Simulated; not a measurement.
Consider AlN in the zinc blende structure (space group F-43m, No. 216; a = 4.378 Å). Axes: x, y, z lie along the cube axes.

Now apply this change: biaxial strain +2.50 %, plane normal [001], relaxed out of plane (Cartesian); in-plane vectors clamped, the third vector and the atoms free.

All numbers come from an electronic-structure code, PBEsol, PAW, cutoff 420 eV, scalar-relativistic without spin-orbit coupling.

Q: Give the band edges at the high-symmetry points of the new zone, measured from its valence-band maximum.

A: 
```tsv
point	valence edge (eV)	conduction edge (eV)
Γ	0.00	3.74
X	-1.74	3.14
P	-2.85	6.13
N	-0.41	6.80
M	-2.19	2.91
S	-1.87	4.33
S₀	-1.87	4.33
R	-2.80	5.41
G	-2.80	5.41
```

The gap is 2.91 eV, indirect, Γ → M.

No phonon test of stability was made. This is not the structure that AlN has at room temperature and ambient pressure. Labels are those of the standard path for the cell's own space group.
